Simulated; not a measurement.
Take LaCuSeO (space group P4/nmm, No. 129; a = 4.0162 Å, c = 8.6367 Å) as the base.

Levels (PAW): PBEsol (420 eV, without spin-orbit coupling); r2SCAN (500 eV, no SOC); HSE06 (420 eV, no spin-orbit coupling).

At the geometry relaxed with PBEsol, these levels gave the following band gaps, in shuffled order: (a) 2.64 eV, (b) 1.81 eV, (c) 1.42 eV.

### Question
Match each gap to its level.

### Answer
(a) HSE06; (b) r2SCAN; (c) PBEsol.

Single points use the geometry relaxed with PBEsol. Whether these cells are dynamically stable was not tested. No Hubbard U is applied. All final runs are without spin polarisation.
